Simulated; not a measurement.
**S on the 1x1 (0001) surface of hcp Ti, one in a 2x2 cell, started at the site 'hollow Ti-Ti-Ti over Ti at depth 2.2 Å'**

Calculation: PBE (plane waves to 420 eV, PAW).

Model: 17-atom slab, 6.8 Å thick at the start under the adsorbate (thin: gaps and levels are the slab's own), 6x6x1 mesh, Fermi-Dirac 0.1 eV, dipole correction, 8 atoms held, the rest relaxed; symmetry of the start imposed; no spin, no spin-orbit, no U, no dispersion correction. At the end it is bonded to 3 Ti. In PBE this state lies 0.07 eV over the lowest of the starts that converged ('hollow Ti-Ti-Ti').

```json
{
 "adsorption energy against ⅛ S8(g)": "-3.42 eV",
 "work_function_of_the_top_face": "4.75 eV",
 "change_of_the_work_function": "0.36 eV",
 "change_of_the_step_from_the_bottom_to_the_top_vacuum_level_against_the_clean_slab": "0.37 eV",
 "energy_released_by_relaxation": "0.80 eV",
 "height of the binding atom over the mean of the host atoms within 0.3 Å of the top one": "1.765 Å",
 "nearest_host_atoms_of_the_binding_atom": "Ti at 2.41 Å, Ti at 2.41 Å, Ti at 2.41 Å",
 "largest_move_of_a_host_atom": "0.14 Å",
 "cost": "roughly 2.4 core-minutes"
}
```

A negative adsorption energy means that the adsorbate is more stable on the surface than in its reference.
